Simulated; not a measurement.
Consider the following.

```yaml
crystal:
  lattice:
    - [3.19430, -5.60743, 0.02409]
    - [3.19430, 5.60743, 0.02409]
    - [-2.24284, 0.00000, 6.16287]
  atoms:
    - { symbol: Nb, position: [0.87364, 0.12636, 0.00000] }
    - { symbol: Nb, position: [0.12636, 0.87364, 0.00000] }
    - { symbol: S, position: [0.85901, 0.85901, 0.67296] }
    - { symbol: S, position: [0.14099, 0.14099, 0.32704] }
    - { symbol: S, position: [0.33391, 0.33391, 0.13890] }
    - { symbol: S, position: [0.66609, 0.66609, 0.86110] }
    - { symbol: Br, position: [0.56214, 0.96912, 0.24505] }
    - { symbol: Br, position: [0.43786, 0.03088, 0.75495] }
    - { symbol: Br, position: [0.03088, 0.43786, 0.75495] }
    - { symbol: Br, position: [0.96912, 0.56214, 0.24505] }
```

These are r2SCAN, rigid bands (plane waves, PAW, scalar-relativistic) values and carry that method's errors. Condition of this run: functional r2SCAN on the same cell. Cell: cell and atoms relaxed with PBEsol+d3bj.

**Question.** Predict the electron conductivity mass (n e² τ/σ) at 300 K, by direction if it differs.

**Answer.** 0.96 (x), 1.77 (y), 3.0 (z) mₑ.

**Question.** And the band gap?

**Answer.** 1.52 eV at this level; semilocal functionals usually fall short of the measured gap.

Rigid bands, one relaxation time for all states, no polarons. Spin-orbit coupling is left out; it can shift the band edges and change the gap and masses somewhat. Geometry: cell and atoms relaxed with PBEsol+D3(BJ).

Computed structure with no diffraction record at hand here (it may be known, metastable or hypothetical): NbS2Br2 (C2/m). PBEsol with a dispersion correction tends to overbind, so the cell can be several per cent short, in bad cases over ten, which usually narrows a gap: NbS2Br2 (C2/m).
